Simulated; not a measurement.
Cost and result by functional for the surface energy of the (111) surface of fcc Cu in its 1x1 cell, outermost plane spacing 2.10 Å in the ideal cut, in the program (plane waves, PAW). Single points on the PBE structure, on one kind of machine; costs are rough ratios of the slab run's core time (references not counted) to the cheapest single point. r2SCAN's cost holds its higher cutoff (500 against 420 eV). Differences are taken against r2SCAN for comparison alone: no measured value is at hand, so the table doesn't rank accuracy.

Set-up: 6 atoms, 10.5 Å thick at the start (thin: gaps and levels are the slab's own); mesh 17x17x1; 0.1 eV smearing; dipole correction on; all atoms relaxed; symmetry of the start imposed; no spin, no spin-orbit, no U. These notes are the PBE run's.

```csv
functional,relative cost,surface energy (J/m²),less r2SCAN (J/m²)
RPBE,1,1.13,-0.46
LDA,1,1.82,0.22
PBEsol,1,1.66,0.07
r2SCAN,3,1.59,0.00
PBE (the relaxed run's value),–,1.34,-0.25
```

The values span 0.68 J/m², while the single points' costs differ by a factor of roughly 3. Differences are of unrounded values.

The program is a code for electronic structure.
